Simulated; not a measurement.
# How the band gap of MgO (rock salt, Fm-3m, No. 225) moves with the method

No measured value is used here.

```csv
level (code),value (eV),cell (Å³/atom)
PBE,4.46,9.62
PBEsol,?,9.36
PBE-D3(BJ),4.77,9.31
```

Problem. Complete the blanks.

Solution. 
- PBEsol, value (eV): 4.62

Computed values are for a static lattice.  PBE, PBEsol, PBE-D3(BJ): the gap is read on the k mesh or supercell of the run alone and can be too large. Each level is taken at its own relaxed cell. The program's density-functional and Hartree–Fock values are scalar-relativistic unless marked +SOC, with PAW data made under PBE.

The starting structure was made by putting Mg and O into the alpha GeTe prototype. It relaxed to rock salt, the stable phase of MgO at ambient pressure.
